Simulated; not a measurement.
MoP (0 0 1) on silicon (1 1 1) (film strained to the substrate, faces as cut)

A periodic stack without vacuum, MoP (0 0 1) on silicon (1 1 1) (film strained to the substrate, faces as cut): substrate slab Si30, film Mo12P12, surface cells [[1, -2], [1, 1]] and [[0, -2], [2, 2]], film strained by +3.3 and +3.3 %, faces Si/Si and P/Mo as cut (like faces can put a slab off its formula).

The start was prepared with a machine-learned potential, and the result is one local minimum, with the in-plane cell held and forces under 0.04 eV/Å; the film can end far from its bulk form.

The numbers are results of PBE (plane waves to 420 eV, PAW), not measurements. Scalar-relativistic, without spin–orbit coupling; the runs are not spin-polarised; PBE gaps are too small against experiment. Its k-point mesh 5×5×1, Fermi–Dirac width 0.05 eV.

- interface area = 38.9 Å²
- period = 24.63 Å
- gaps between the outermost planes at the two interfaces = 2.15 and 1.63 Å
- Mo–Si contacts across the interfaces within 1.22 times the sum of covalent radii = 14, mean 2.59 Å
- P–Si contacts across the interfaces within 1.22 times the sum of covalent radii = 4, mean 2.33 Å

```xyz
54
Lattice="6.6981 -0.0001 0.1302 -3.3497 5.8017 -0.0298 -0.9185 1.9232 24.6263" Properties=species:S:1:pos:R:3 pbc="T T T"
Si    -2.4911     5.3030     1.8572
Si     2.9649     0.7921     1.2992
Si    -0.3494     4.0877     1.2563
Si    -2.5308     2.9642     1.0962
Si     2.2297     4.4013     0.9990
Si     0.6968     1.6659     0.9739
Si    -0.9373     1.6861     4.4224
Si     2.4072     3.4853     4.5366
Si    -0.8101     5.5036     4.6437
Si    -3.0925     5.4828     4.0567
Si     3.5619     1.6038     3.6114
Si     0.2150     3.6123     3.5976
Si    -2.0963     3.5563     7.6494
Si     1.3378     5.4687     7.7384
Si     1.2427     1.5812     7.7118
Si    -0.9634     1.6422     6.8280
Si     2.3845     3.4989     6.9266
Si    -0.8937     5.4800     6.9812
Si    -3.2457     5.4467    11.0701
Si     3.4500     1.5796    10.7645
Si     0.1012     3.5232    10.7353
Si    -2.1575     3.5844    10.0248
Si     1.3256     5.4543    10.1108
Si     1.1825     1.5255    10.0830
Si    -1.1894     1.7256    13.9675
Si     2.1834     3.3255    14.0405
Si    -0.8885     5.4462    13.9991
Si    -3.3098     5.4329    13.8201
Si     3.4020     1.5688    13.0940
Si     0.0519     3.5066    13.0745
Mo     3.3096     1.5433    17.7310
Mo     0.0088     1.5488    17.6785
Mo     1.6112     4.4773    17.7320
Mo    -1.7238     4.4077    17.6639
P      1.7277     2.5941    16.1862
P      5.0501     2.4323    16.2520
P     -0.0980     5.4370    16.1703
P      3.3404     5.4185    16.3210
Mo    -0.0973     7.3277    20.8304
Mo    -3.4506     7.3297    20.7560
Mo     1.5778     4.4284    20.8577
Mo    -1.7710     4.4181    20.7807
P      1.6219     2.5246    19.2715
P      4.9664     2.4786    19.3293
P     -0.0900     5.4027    19.2627
P      3.2837     5.3992    19.3168
Mo    -0.1846     7.3045    23.9627
Mo    -3.6047     7.3355    23.8695
Mo     1.6157     4.3332    23.9864
Mo    -1.7820     4.4359    23.9057
P      1.5270     2.4518    22.3617
P      4.8786     2.4876    22.4618
P     -0.1218     5.3881    22.3606
P      3.2434     5.4012    22.4088
```
